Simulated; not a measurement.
## TaS2 under a change: S interstitial (started 2.43 Å from the nearest host atom), symmetric start

The parent structure is a 9-atom supercell of TaS₂ in the CdI2 type structure (space group P-3m1, No. 164; a = 3.366 Å, c = 5.954 Å; layered, stacked along the Cartesian z axis) at its relaxed geometry.

The change: a neutral S interstitial (started 2.43 Å from the nearest host atom), symmetric start, atoms relaxed at fixed cell.

Calculations: r2SCAN+rVV10, spin-orbit coupling left out. Settings: 8×8×8 k-points, 0.05 eV Fermi–Dirac smearing.

```csv
quantity,base,changed,shift
largest displacement of a host atom from its site in the perfect cell,–,0.60 Å,–
final site of the added atom,–,2 Ta at 2.37 Å (linear),–
```

In so small a cell the defect repeats every few ångströms: this is an ordered compound, not a dilute defect. The defect started on the symmetric site and kept its symmetry, so it may sit on a saddle. All final runs are without spin polarisation. An odd electron count without spin: Ta3S7 and TaS2. The defect cell is not spin-polarised.
